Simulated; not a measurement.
Start from BP in the zinc blende structure (space group F-43m, No. 216; a = 4.5483 Å). Axes: x, y, z lie along the cube axes.

(Cell as relaxed with PBE.)

Levels (PAW, earlier PAW set): PBE (420 eV, spin-orbit coupling left out); r2SCAN (500 eV, no SOC).

Each level relaxes its own structure.

| base | PBE | r2SCAN |
|---|---|---|
| volume per atom | 11.76 Å³ | 11.67 Å³ |
| lattice parameter a | 4.548 Å | 4.536 Å |
| band gap | 1.25 eV | 1.41 eV |

One thing is altered: a free-standing slab of 2 layers (4 atoms, 2 a layer) is cut normal to [110], with 15 Å of vacuum and the in-plane cell held at bulk.

| quantity | PBE | r2SCAN |
|---|---|---|
| gap character | indirect, Γ → Γ–X (92 % along) | ? |
| smallest direct gap | 2.09 eV | ? |
| shortest interatomic distance | 1.856 Å | ? |
| excess energy per area of both faces (slab less bulk energy over the cell's area: twice a surface energy) | 2.73 J/m² | ? |
| shift of the gap caused by the change | +0.12 eV | ? |

Task: Predict the r2SCAN column.

Result: 
- gap character, r2SCAN: indirect, Γ → Γ–X (92 % along)
- smallest direct gap, r2SCAN: 2.41 eV
- shortest interatomic distance, r2SCAN: 1.850 Å
- excess energy per area of both faces (slab less bulk energy over the cell's area: twice a surface energy), r2SCAN: 2.95 J/m²
- shift of the gap caused by the change, r2SCAN: +0.23 eV

PBE's smallest direct gap lies 0.327 eV below r2SCAN's; PBE's shortest interatomic distance lies 0.006 Å above r2SCAN's (0.3 %); PBE's excess energy per area of both faces lies 0.22 J/m² below r2SCAN's; PBE's shift of the gap caused by the change lies 0.11 eV below r2SCAN's; the two agree on the gap character. Neither level is exact; r2SCAN is the comparison here, not a measurement.

Slab and bulk use different k-meshes, which limits the precision of the excess energy. Whether these cells are dynamically stable was not tested. Labels are those of the standard path for the cell's own space group.
